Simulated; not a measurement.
The parent structure is CsPbCl3 in the cubic perovskite structure (space group Pm-3m, No. 221).

```yaml
crystal:
  lattice:
    - [5.61875, 0.00000, 0.00000]
    - [0.00000, 5.61875, 0.00000]
    - [0.00000, 0.00000, 5.61875]
  atoms:
    - { symbol: Cs, position: [0.00000, 0.00000, 0.00000] }
    - { symbol: Pb, position: [0.50000, 0.50000, 0.50000] }
    - { symbol: Cl, position: [0.00000, 0.50000, 0.50000] }
    - { symbol: Cl, position: [0.50000, 0.50000, 0.00000] }
    - { symbol: Cl, position: [0.50000, 0.00000, 0.50000] }
```

Cartesian axes are those of the cell as printed.

The values are results of PBEsol (PAW, spin-orbit coupling left out), not measurements.

For the base:

Valley order: R along ⟨111⟩ 1.83 eV; Γ 3.24 eV

Modification: strain tensor (xx, yy, zz, yz, xz, xy) = (+0.72, +1.06, −2.50, +0.80, +1.23, −0.71) %, atoms relaxed at fixed cell.

### Question
How does this affect the energy relative to the base and valley order?

### Answer
The energy increases by 5.4 meV/atom; the valley order (the lowest conduction-band minima on the path, energy above the VBM, named in the base's zone) goes from R along ⟨111⟩ 1.83 eV; Γ 3.24 eV to R along [111] 1.65 eV; Γ 3.19 eV.

Spin-orbit coupling, missing from the scalar runs, can matter with Pb. The levels and masses belong to the bands next to the band gap. No phonon test of stability was made. Many cubic perovskites are stable only at high temperature; tilts and polar distortions were not tested. This is not the structure that CsPbCl3 has at room temperature and ambient pressure.
